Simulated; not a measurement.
Subject: the energy of configuration A over configuration B. The value is E(A) − E(B).

Cell A: a slab of composition Si28Ge4H8 built on Si (diamond, Fd-3m) (100), with 20 atoms on that crystal's sites, 40 atoms, square cell of 7.74 Å (59.8 Å²), symmetry Pm within 0.02 Å, 12.2 Å thick under 16 Å of vacuum, in-plane vectors held at the crystal's; planes from bottom to top: H4 | Si4 × 4 | Ge4 | Si4 × 3 | H4; foreign atoms: two times Ge bound to 4 Si at 2.40–2.45 Å; two times Ge bound to 4 Si at 2.37–2.40 Å; eight times H bound to 1 Si at 1.50 Å; spin state with PBE: run without spin, k-point mesh 3×3×1.
```xyz
40
Lattice="7.7357 0.0000 0.0000 0.0000 7.7357 0.0000 0.0000 0.0000 27.9166" Properties=species:S:1:pos:R:3 pbc="T T T"
Si     0.0000     0.7530     9.2688
Si     1.9339     0.1126    10.4616
Si     1.9339     1.8848    12.0133
Si     0.0000     1.8830    13.3288
Ge     0.0000    -0.0511    14.7474
Si     1.9339    -0.0346    16.2020
Si     1.9339     2.0481    17.3706
Si     0.0000     2.6358    18.5979
Si     0.0000     3.1654     9.3301
Si     1.9339     3.7527    10.5574
Si     1.9339     5.8368    11.7340
Si     0.0000     5.8557    13.1239
Ge     0.0000     3.9203    14.5368
Si     1.9339     3.9138    15.9189
Si     1.9339     5.6875    17.4628
Si     0.0000     5.0485    18.6568
Si     3.8679     0.7530     9.2688
Si     5.8018     0.1126    10.4616
Si     5.8018     1.8848    12.0133
Si     3.8679     1.8830    13.3288
Ge     3.8679    -0.0511    14.7474
Si     5.8018    -0.0346    16.2020
Si     5.8018     2.0481    17.3706
Si     3.8679     2.6358    18.5979
Si     3.8679     3.1654     9.3301
Si     5.8018     3.7527    10.5574
Si     5.8018     5.8368    11.7340
Si     3.8679     5.8557    13.1239
Ge     3.8679     3.9203    14.5368
Si     5.8018     3.9138    15.9189
Si     5.8018     5.6875    17.4628
Si     3.8679     5.0485    18.6568
H      0.0000     0.2602     7.8484
H      0.0000     2.0728    19.9925
H      0.0000     3.7308     7.9366
H      0.0000     5.5419    20.0772
H      3.8679     0.2602     7.8484
H      3.8679     2.0728    19.9925
H      3.8679     3.7308     7.9366
H      3.8679     5.5419    20.0772
```

Cell B: a slab of Si (diamond, Fd-3m) cut along (100), 40 atoms, square cell of 7.74 Å (59.8 Å²), symmetry Pm within 0.02 Å, 12.2 Å thick under 16 Å of vacuum, in-plane vectors held at the crystal's; planes from bottom to top: H4 | Si4 × 7 | Ge4 | H4; added, foreign or displaced atoms, above the top plane and below the bottom plane: two times Si2H2 bound through Si to 2 Si at 2.36 Å; two times Ge2H2 bound through Ge to 2 Si at 2.39 Å; spin state with PBE: run without spin, k-point mesh 3×3×1.
```
CELL_PARAMETERS angstrom
      7.73573     0.00000     0.00000
      0.00000     7.73573     0.00000
      0.00000     0.00000    27.91659
ATOMIC_POSITIONS crystal
  Si 0.00000 0.09636 0.33350
  Si 0.25000 0.01442 0.37628
  Si 0.25000 0.24515 0.43132
  Si 0.00000 0.24481 0.47864
  Si 0.00000 0.99398 0.52686
  Si 0.25000 0.99583 0.57682
  Si 0.25000 0.26315 0.61948
  Ge 0.00000 0.33533 0.66590
  Si 0.00000 0.40829 0.33511
  Si 0.25000 0.48564 0.37885
  Si 0.25000 0.75387 0.42153
  Si 0.00000 0.75544 0.47157
  Si 0.00000 0.50622 0.52059
  Si 0.25000 0.50581 0.56806
  Si 0.25000 0.73739 0.62257
  Ge 0.00000 0.66002 0.66803
  Si 0.50000 0.09636 0.33350
  Si 0.75000 0.01442 0.37628
  Si 0.75000 0.24515 0.43132
  Si 0.50000 0.24481 0.47864
  Si 0.50000 0.99398 0.52686
  Si 0.75000 0.99583 0.57682
  Si 0.75000 0.26315 0.61948
  Ge 0.50000 0.33533 0.66590
  Si 0.50000 0.40829 0.33511
  Si 0.75000 0.48564 0.37885
  Si 0.75000 0.75387 0.42153
  Si 0.50000 0.75544 0.47157
  Si 0.50000 0.50622 0.52059
  Si 0.75000 0.50581 0.56806
  Si 0.75000 0.73739 0.62257
  Ge 0.50000 0.66002 0.66803
  H  0.00000 0.03176 0.28271
  H  0.00000 0.25779 0.71716
  H  0.00000 0.47892 0.28491
  H  0.00000 0.72982 0.72011
  H  0.50000 0.03176 0.28271
  H  0.50000 0.25779 0.71716
  H  0.50000 0.47892 0.28491
  H  0.50000 0.72982 0.72011
```

Computed with an electronic-structure code (plane waves, PAW), the program's default PAW set, cutoff 420 eV, 500 eV for r2SCAN. The structures are at rest with PBE, within the held lattices; other levels are single points on them. HSE06 runs on coarser k-point meshes, mended by the PBE difference between the two meshes. Neutral cells; Fermi-Dirac smearing of at most 0.05 eV in the solids, energies taken to zero width. The lattices are those relaxed with PBE or held as stated, so at other levels the solids can be strained, which adds to the spread. Larger cells are relaxed from a start prepared with the learned potential CHGNet, on a coarser mesh till forces fall under 0.03 eV/Å, which some starts already meet. A dispersion term (D3(BJ), or D4 for r2SCAN) was computed beside these levels and is taken off wherever the name lacks it. No zero-point or thermal terms. No structure search was made; lower ones may exist. Values are for these cell sizes. Cell A has symmetry Pm within 0.02 Å and got no random move, so less symmetric positions, which may lie lower, weren't tried. Cell B has symmetry Pm within 0.02 Å and got no random move, so less symmetric positions, which may lie lower, weren't tried.

What value does r2SCAN give?

-0.34 eV for A less B, so A lies lower.

How does the value move with the functional?


| Level | value (eV) | less r2SCAN |
|---|---|---|
| PBE | -0.29 | 0.05 |
| HSE06 | -0.33 | 0.01 |

The levels shown span 0.05 eV, from r2SCAN (-0.34) to PBE (-0.29).

The program is a code for electronic structure.
